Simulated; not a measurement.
# CaO, thickness series

The parent structure is CaO in the rock salt structure (space group Fm-3m, No. 225; a = 4.831 Å). Axes: x, y, z lie along the cube axes.

Free-standing slabs (2 atom(s) a layer) normal to the z axis with 15 Å of vacuum; in-plane cell held at bulk.

Levels (PAW): PBE (420 eV, without spin-orbit coupling); r2SCAN (500 eV, no spin-orbit coupling).

The base cell above is that of PBE; each level relaxes its own structures.

| case | band gap, PBE | band gap, r2SCAN |
|---|---|---|
| 1 layer | 2.15 eV | 2.66 eV |
| 2 layers | 2.60 eV | 3.11 eV |
| 3 layers | 2.82 eV | 3.34 eV |
| 4 layers | 2.89 eV | 3.41 eV |
| 5 layers | 2.94 eV | 3.45 eV |
| 6 layers | 2.96 eV | 3.47 eV |
| 7 layers | 2.97 eV | 3.48 eV |

PBE lies below r2SCAN in every row, by about 0.5 eV. They put the cases in the same order.

Whether these cells are dynamically stable was not tested.
